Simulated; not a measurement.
Consider SnTe in the rock salt structure (space group Fm-3m, No. 225; a = 6.370 Å).

Computed with r2SCAN/PAW, no spin-orbit coupling.

Before the change:

The band gap is 0.13 eV and the pressure is 0.0 GPa.

Perturbation: the cell is scaled by 0.9900 in all directions; the atoms relax in the strained cell.

Question: Predict the new band gap.

Answer: The band gap goes from 0.13 eV to about 0.04 eV.

Question: Predict the new pressure.

Answer: The pressure goes from zero to 1.4 GPa.

Question: Estimate the effect on the energy relative to the base.

Answer: The energy goes up by 4.1 meV/atom.

Spin-orbit coupling is missing from these runs. In real rock salt SnTe the band edges at L are inverted, so the gap can respond to compression the other way. Whether these cells are dynamically stable was not tested. All final runs are without spin polarisation. Real rock salt SnTe is a narrow-gap semiconductor too, but the computed size of its gap depends on the functional and on spin-orbit coupling.
